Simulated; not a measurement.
Zinc-blende ZnO (metastable phase), treated with rVV10 (PAW).

Numerical settings: plane-wave cutoff 520 eV, 12×12×12 k mesh, Fermi–Dirac smearing 0.01 eV, scalar-relativistic PAW data made under PBE.

The direct gap at Γ against volume; x = 100 ln(V/12.389 Å³). One gap is withheld.

```json
[
 {"V (Å³/atom)": "11.645", "x": "-6.19", "gap (eV)": "0.588"},
 {"V (Å³/atom)": "11.893", "x": "-4.09", "gap (eV)": "0.554"},
 {"V (Å³/atom)": "12.141", "x": "-2.02", "gap (eV)": "0.520"},
 {"V (Å³/atom)": "12.389", "x": "0.00", "gap (eV)": "0.487"},
 {"V (Å³/atom)": "12.636", "x": "1.97", "gap (eV)": "0.454"},
 {"V (Å³/atom)": "12.884", "x": "3.92", "gap (eV)": "0.422"},
 {"V (Å³/atom)": "13.132", "x": "5.82", "gap (eV)": "?"}
]
```

Task: Fit a straight line to the rows shown, give the volume deformation potential and predict the withheld gap.

Result: Means of the 6 rows: x̄ = -1.068, ȳ = 0.5042 eV. Σ(x − x̄)(y − ȳ) = -1.1757 and Σ(x − x̄)² = 71.524, so the slope is -0.0164 eV per unit of x, and dE_g/d ln V = -1.6 eV. At x = 5.82: 0.5042 + (-0.0164) × (5.82 − (-1.068)) = 0.391 eV. The run gives 0.390 eV, 0.001 eV below the line.

Measured, for comparison: band gap 3.27 eV (temperature not stated, no zero-point or thermal correction, thin film (phase not grown in bulk); the source names no primary; as tabulated in Aras and Kılıç (2014), arXiv:1312.4272). Computed (rounded) less measured: band gap -2.78 eV.

Note: each row is a single point on the ideal cubic cell at fixed volume; symmetry leaves no atomic position free to relax.

The program is a quantum-chemistry and plane-wave code.
